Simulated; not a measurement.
Take KBr in the rock salt structure (space group Fm-3m, No. 225; a = 6.549 Å) as the base. Axes: x, y, z lie along the cube axes.

Level of theory: PBEsol, PAW, 420 eV (no spin-orbit coupling).

Now apply this change: the cell is scaled by 1.0250 in all directions; the atoms relax in the strained cell.

Predict the stress tensor and what it implies for the stiffness.

Stress of the strained cell less that of the base (GPa, compression positive):
```
  -0.95    0.00    0.00
   0.00   -0.95    0.00
   0.00    0.00   -0.95
```

Then B = −ΔP/(ΔV/V₀) with ΔV/V₀ = 0.0769 gives secant stiffness values (nonlinear terms included at this strain): B ≈ 12 GPa.

As a check, the harmonic strain energy −½ V₀ Δσ:ε is 7.8 meV/atom; the computed energy rise is 8.5 meV/atom.

Whether these cells are dynamically stable was not tested.
